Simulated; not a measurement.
The starting structures come from a database of crystals and need not be the phases stable at ambient conditions.

Data:

```yaml
crystal:
  lattice:
    - [4.72428, 0.00000, 0.00000]
    - [2.36214, 6.02560, 0.00000]
    - [0.00000, 1.27213, 5.24025]
  atoms:
    - { symbol: V, position: [0.09738, 0.28576, 0.75266] }
    - { symbol: V, position: [0.90262, 0.71424, 0.24734] }
    - { symbol: V, position: [0.38314, 0.71424, 0.74734] }
    - { symbol: V, position: [0.61686, 0.28576, 0.25266] }
    - { symbol: O, position: [0.45021, 0.21992, 0.51755] }
    - { symbol: O, position: [0.54979, 0.78008, 0.48245] }
    - { symbol: O, position: [0.67013, 0.78008, 0.98245] }
    - { symbol: O, position: [0.32987, 0.21992, 0.01755] }
    - { symbol: O, position: [0.27362, 0.59312, 0.13158] }
    - { symbol: O, position: [0.72638, 0.40688, 0.86842] }
    - { symbol: O, position: [0.86674, 0.40688, 0.36842] }
    - { symbol: O, position: [0.13326, 0.59312, 0.63158] }
    - { symbol: O, position: [0.11477, 0.00000, 0.75000] }
    - { symbol: O, position: [0.88523, 0.00000, 0.25000] }
```

Space group of this cell: C2/c. The cell is taken as given; by r2SCAN its mean pressure is -12.5 GPa.

The current runs along the normal of the first two printed vectors. All runs by the program, plane waves and PAW, without spin-orbit coupling; the base is r2SCAN. Mid-gap κ is the slowest decay found on an 8 × 6 mesh of wavevectors across the current, at an energy point near mid-gap (points lie 0.07 to 0.09 eV apart), so its small changes with strain may come partly from these grids.

```tsv
run	mean pressure (GPa)	gap (eV)	mid-gap κ (1/Å)
base	-12.5	1.42	0.365
all lengths scaled by 0.98	1.5	1.55	0.369
all lengths scaled by 1.02	-22.8	1.29	0.362
lda in place of r2scan	-18.6	1.14	0.341
lengths across the current scaled by 0.98, ions clamped	-3.5	(withheld)	(withheld)
lengths across the current scaled by 1.02, ions clamped	-19.7	(withheld)	0.365
lengths along the current scaled by 0.97, ions clamped	-5.9	1.47	0.370
lengths along the current scaled by 1.03, ions clamped	-17.8	(withheld)	(withheld)
pbesol in place of r2scan	-12.7	1.17	0.345
```

Task: Fill in the missing entries.

Result: 
- lengths across the current scaled by 0.98, ions clamped, gap (eV): 1.50
- lengths across the current scaled by 0.98, ions clamped, mid-gap κ (1/Å): 0.366
- lengths across the current scaled by 1.02, ions clamped, gap (eV): 1.32
- lengths along the current scaled by 1.03, ions clamped, gap (eV): 1.35
- lengths along the current scaled by 1.03, ions clamped, mid-gap κ (1/Å): 0.361
